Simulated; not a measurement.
**Response to strain in CsPbBr3**

The reference is CsPbBr$_{3}$ in the cubic perovskite structure (space group Pm-3m, No. 221).

```
CELL_PARAMETERS angstrom
      6.00278     0.00000     0.00000
      0.00000     6.00278     0.00000
      0.00000     0.00000     6.00278
ATOMIC_POSITIONS crystal
  Cs 0.00000 0.00000 0.00000
  Pb 0.50000 0.50000 0.50000
  Br 0.50000 0.00000 0.50000
  Br 0.00000 0.50000 0.50000
  Br 0.50000 0.50000 0.00000
```

Strains are applied to the cell and any free atomic positions relax.

Method: Kohn–Sham DFT with the PBE functional, run with PAW and 420 eV plane waves, without spin-orbit coupling.

Notes on the quantities. electron mass: degenerate bands, along [100].

```json
[
 {"change": "base", "pressure": "0.00 GPa", "band gap": "1.78 eV", "electron mass": "0.091, 0.84, 0.84 mₑ (at R)", "shortest interatomic distance": "3.001 Å"},
 {"change": "isotropic strain +0.60 %", "pressure": "___", "band gap": "___", "electron mass": "___", "shortest interatomic distance": "3.019 Å"},
 {"change": "isotropic strain +1.20 %", "pressure": "-0.61 GPa", "band gap": "1.89 eV", "electron mass": "0.096, 0.89, 0.89 mₑ (at R)", "shortest interatomic distance": "3.037 Å"},
 {"change": "isotropic strain +1.80 %", "pressure": "-0.87 GPa", "band gap": "1.94 eV", "electron mass": "0.099, 0.91, 0.91 mₑ (at R)", "shortest interatomic distance": "3.055 Å"},
 {"change": "isotropic strain +2.40 %", "pressure": "-1.11 GPa", "band gap": "1.99 eV", "electron mass": "0.10, 0.93, 0.93 mₑ (at R)", "shortest interatomic distance": "3.073 Å"},
 {"change": "isotropic strain +3.00 %", "pressure": "-1.33 GPa", "band gap": "2.03 eV", "electron mass": "0.10, 0.96, 0.96 mₑ (at R)", "shortest interatomic distance": "3.091 Å"}
]
```

Task: Complete the table.

Result: 
- isotropic strain +0.60 %, pressure: -0.32 GPa
- isotropic strain +0.60 %, band gap: 1.84 eV
- isotropic strain +0.60 %, electron mass: 0.093, 0.86, 0.86 mₑ (at R)

With Pb present, leaving out spin-orbit coupling can change the band edges. Effective masses come from finite differences of ±0.01 Å⁻¹. Stability against distortions was not tested. Many cubic perovskites are stable only at high temperature; tilts and polar distortions were not tested. This is not the structure that CsPbBr3 has at room temperature and ambient pressure.
